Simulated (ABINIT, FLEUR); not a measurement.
An ABINIT input for a self-consistent single point of Y₂C (P1, 3 atoms in the cell) (DFT, PBEsol, plane waves, PAW (JTH v2.0 PBE PAW, files made for PBE)):

```
# Y2C, JTH v2.0 PBE PAW
pp_dirpath "./"
pseudos "Y.GGA_PBE-JTH.xml, C.GGA_PBE-JTH.xml"
acell 6.4641729628 6.4641729628 6.4641729970 Angstrom
rprim
         0.2800257682    0.1616729636    0.9462808367
        -0.2800257682    0.1616729636    0.9462808367
         0.0000000000   -0.3233459255    0.9462808317
natom 3
ntypat 2
znucl 39 6
typat 1 1 2
xred
         0.7712380000    0.7384960000    0.7141430000
         0.2797090000    0.2550360000    0.2450160000
         0.9490530000    0.0064680000    0.0408400000
ecut 42 Ry
pawecutdg 84 Ry
pawxcdev 0
ixc -116133
occopt 7
tsmear 0.00999582
nband 18
kptopt 1
ngkpt 6 6 6
nshiftk 1
shiftk 0 0 0
nstep 50
tolvrs 1.0e-12
prtwf 0
prtden 0
enunit 2
```

Question: Give the FLEUR input for the same structure, mesh, smearing and functional.

Answer: One input that does it (others would too):

Input of the input generator:

```
Y2C crystal
&input film=f /
3.4206595139 1.9749186912 11.5593091954
-3.4206595139 1.9749186912 11.5593091954
0.0000000000 -3.9498373824 11.5593091954
1.0
1.0 1.0 1.0

3
39 0.7712380000 0.7384960000 0.7141430000
39 0.2797090000 0.2550360000 0.2450160000
6 -0.0509470000 0.0064680000 0.0408400000

&comp jspins=1 /
&exco xctyp='PBEs' /
&kpt div1=6 div2=6 div3=6 gamma=t /
&end /
```

```xml
<?xml version="1.0" encoding="UTF-8" standalone="no"?>
<fleurInput fleurInputVersion="0.39">
   <comment>
      Y2C crystal                                                                                         
   </comment>
   <calculationSetup>
      <cutoffs Kmax="4.1" Gmax="16.4" GmaxXC="16.4" numbands="0"/>
      <scfLoop itmax="100" minDistance="0.00001" maxIterBroyd="25" imix="Anderson" alpha="0.05" precondParam="0.0" spinf="2.0"/>
      <coreElectrons ctail="T" frcor="F" kcrel="0" coretail_lmax="0"/>
      <xcFunctional name="PBEs" relativisticCorrections="F"/>
      <magnetism jspins="1"/>
      <soc l_soc="F" theta="0.0" phi="0.0" spav="F"/>
      <expertModes spex="0" secvar="F"/>
      <geometryOptimization l_f="T" forcealpha="1.0" forcemix="BFGS" epsdisp="0.00001" epsforce="0.00001"/>
      <ldaU l_linMix="F" mixParam="0.05" spinf="1.0"/>
   </calculationSetup>
   <cell>
      <bzIntegration valenceElectrons="26.0" mode="gauss" fermiSmearingEnergy="0.00999582">
         <kPointListSelection listName="default-1"/>
         <!-- k-points included here -->
         <xi:include xmlns:xi="http://www.w3.org/2001/XInclude" href="kpts.xml"> </xi:include>
      </bzIntegration>
      <!-- symmetry operations included here -->
      <xi:include xmlns:xi="http://www.w3.org/2001/XInclude" href="sym.xml"> </xi:include>
      <bulkLattice scale="1.0">
         <bravaisMatrix>
            <row-1>    3.4206595139000000     1.9749186912000001    11.5593091953999991</row-1>
            <row-2>   -3.4206595139000000     1.9749186912000001    11.5593091953999991</row-2>
            <row-3>    0.0000000000000000    -3.9498373824000002    11.5593091953999991</row-3>
         </bravaisMatrix>
      </bulkLattice>
   </cell>
   <atomSpecies>
      <species name="Yttrium (Y)" element="Y" atomicNumber="39">
         <mtSphere radius="2.53" gridPoints="893" logIncrement="0.014"/>
         <atomicCutoffs lmax="10" lnonsphr="8"/>
         <electronConfig flipSpins="F">
            <coreConfig>(1s1/2) (2s1/2) (2p1/2) (2p3/2) (3s1/2) (3p1/2) (3p3/2) (3d3/2) (3d5/2)</coreConfig>
            <valenceConfig>(4s1/2) (4p1/2) (4p3/2) (5s1/2) (4d3/2) (4d5/2)</valenceConfig>
            <stateOccupation state="(4d3/2)" spinUp="0.2" spinDown="0.2"/>
            <stateOccupation state="(4d5/2)" spinUp="0.3" spinDown="0.3"/>
         </electronConfig>
         <energyParameters s="5" p="5" d="4" f="4"/>
         <lo type="SCLO" l="0" n="4" eDeriv="0"/>
         <lo type="SCLO" l="1" n="4" eDeriv="0"/>
      </species>
      <species name="Carbon (C)" element="C" atomicNumber="6">
         <mtSphere radius="1.43" gridPoints="507" logIncrement="0.02"/>
         <atomicCutoffs lmax="6" lnonsphr="4"/>
         <electronConfig flipSpins="F">
            <coreConfig>(1s1/2)</coreConfig>
            <valenceConfig>(2s1/2) (2p1/2) (2p3/2)</valenceConfig>
            <stateOccupation state="(2p1/2)" spinUp="0.3333333333333" spinDown="0.3333333333333"/>
            <stateOccupation state="(2p3/2)" spinUp="0.6666666666667" spinDown="0.6666666666667"/>
         </electronConfig>
         <energyParameters s="2" p="2" d="3" f="4"/>
      </species>
   </atomSpecies>
   <atomGroups>
      <atomGroup species="Yttrium (Y)">
         <relPos label="                   1">-.2287620000 -.2615040000 -.2858570000</relPos>
         <force calculate="T" relaxXYZ="TTT"/>
      </atomGroup>
      <atomGroup species="Yttrium (Y)">
         <relPos label="                   2">.2797090000 .2550360000 .2450160000</relPos>
         <force calculate="T" relaxXYZ="TTT"/>
      </atomGroup>
      <atomGroup species="Carbon (C)">
         <relPos label="                   3">-.0509470000 .0064680000 .0408400000</relPos>
         <force calculate="T" relaxXYZ="TTT"/>
      </atomGroup>
   </atomGroups>
   <output dos="F" band="F" slice="F">
      <checks vchk="F" cdinf="F"/>
      <bandDOS minEnergy="-.5*Htr" maxEnergy="0.5*Htr" sigma="0.015" storeEVData="T"/>
      <vacuumDOS vacdos="F" integ="F" star="F" nstars="0" locx1="0.0" locy1="0.0" locx2="0.0" locy2="0.0" nstm="0" tworkf="0.0"/>
      <unfoldingBand unfoldBand="F" supercellX="1" supercellY="1" supercellZ="1"/>
      <plotting iplot="0" polar="F">
         <plot TwoD="T" vec1="  1.0  0.0  0.0" vec2="  0.0  1.0  0.0" vec3="  0.0  0.0  1.0" zero="  0.0  0.0  0.0" file="plot"/>
      </plotting>
      <chargeDensitySlicing numkpt="0" minEigenval="0.0" maxEigenval="0.0" nnne="0" pallst="F"/>
      <specialOutput eonly="F"/>
      <magneticCircularDichroism mcd="F" energyLo="-10.0" energyUp="0.0"/>
   </output>
  <!-- We include the file relax.xml here to enable relaxations (see documentation) -->
  <xi:include xmlns:xi="http://www.w3.org/2001/XInclude" href="relax.xml"> <xi:fallback/> </xi:include>
</fleurInput>
```

Basis, cutoffs, solver keys and any potentials are the target program's own. This input uses DFT, PBEsol, all-electron FLAPW (FLEUR), scalar-relativistic valence.

The starting cell comes from a database of computed structures (which also holds hypothetical and non-ambient phases and stackings), without a prior relaxation at this level. Its atoms were displaced at random from the sites of space group no. 166.
